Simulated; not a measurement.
Start of a relaxation of rutile IrO2 (1 0 0) on 3C silicon carbide (1 1 0) (film strained to the substrate, started from cuts of the bulks and a machine-learned relaxation; slabs C10Si10 and Ir4O8, which can lie off the formulas), prepared with a machine-learned potential:

```
CELL_PARAMETERS angstrom
      3.09713     0.00000     0.04462
      3.09713     4.38000     0.01393
     -0.40851     0.17724    24.73361
ATOMIC_POSITIONS crystal
  C  0.16255 0.14431 0.01734
  C  0.16278 0.64516 0.08307
  C  0.16545 0.14408 0.14418
  C  0.16700 0.64434 0.20691
  C  0.16808 0.14477 0.26918
  C  0.16839 0.64531 0.33188
  C  0.16849 0.14550 0.39425
  C  0.16750 0.64531 0.45713
  C  0.16553 0.14636 0.51841
  C  0.16520 0.64482 0.58424
  Si 0.41173 0.89620 0.08113
  Si 0.41829 0.38869 0.02216
  Si 0.41718 0.89421 0.20656
  Si 0.41645 0.39313 0.14457
  Si 0.41840 0.89530 0.33181
  Si 0.41828 0.39457 0.26939
  Si 0.41815 0.89481 0.45674
  Si 0.41852 0.39558 0.39463
  Si 0.41973 0.89008 0.57947
  Si 0.41360 0.39822 0.52026
  Ir 0.40335 0.90336 0.75295
  Ir 0.39968 0.40763 0.65666
  O  0.15562 0.15254 0.63004
  O  0.13855 0.66815 0.78311
  O  0.66928 0.13752 0.72360
  O  0.66860 0.63818 0.68682
  Ir 0.40060 0.90645 0.94499
  Ir 0.40388 0.40283 0.84861
  O  0.13835 0.16816 0.81838
  O  0.15499 0.65206 0.97180
  O  0.67087 0.13607 0.91453
  O  0.67270 0.63436 0.87845
```

Computed with PBE (plane waves to 420 eV, PAW). No spin–orbit coupling; the runs are not spin-polarised. Its k-point mesh 12×7×1, Fermi–Dirac width 0.05 eV.

Held fixed: cell quantities a, b, gamma; free forces relaxed under 0.04 eV/Å.

Task: What does it relax into, and how much energy is released?

Result: The energy falls by 0.230 eV, and the end has space group Pmn2_1.

```
CELL_PARAMETERS angstrom
      3.09708     0.00002     0.04782
      3.09709     4.38002     0.01677
     -0.38404     0.17575    24.81048
ATOMIC_POSITIONS crystal
  C  0.15213 0.15737 0.01778
  C  0.15667 0.65283 0.08302
  C  0.15656 0.15295 0.14426
  C  0.15641 0.65311 0.20737
  C  0.15648 0.15305 0.26937
  C  0.15650 0.65305 0.33209
  C  0.15645 0.15310 0.39409
  C  0.15663 0.65293 0.45719
  C  0.15677 0.15280 0.51843
  C  0.15223 0.65734 0.58367
  Si 0.40638 0.90314 0.08118
  Si 0.41499 0.39453 0.02237
  Si 0.40655 0.90299 0.20690
  Si 0.40653 0.40300 0.14517
  Si 0.40653 0.90303 0.33179
  Si 0.40651 0.40303 0.26966
  Si 0.40660 0.90298 0.45629
  Si 0.40660 0.40297 0.39455
  Si 0.41507 0.89451 0.57909
  Si 0.40647 0.40312 0.52027
  Ir 0.42378 0.88577 0.75320
  Ir 0.40922 0.40043 0.65744
  O  0.16054 0.14906 0.63020
  O  0.14008 0.66942 0.78653
  O  0.70477 0.10482 0.72185
  O  0.69606 0.61359 0.69025
  Ir 0.40915 0.90045 0.94402
  Ir 0.42373 0.38577 0.84825
  O  0.14005 0.16942 0.81492
  O  0.16052 0.64909 0.97126
  O  0.69602 0.11359 0.91121
  O  0.70476 0.60483 0.87959
```
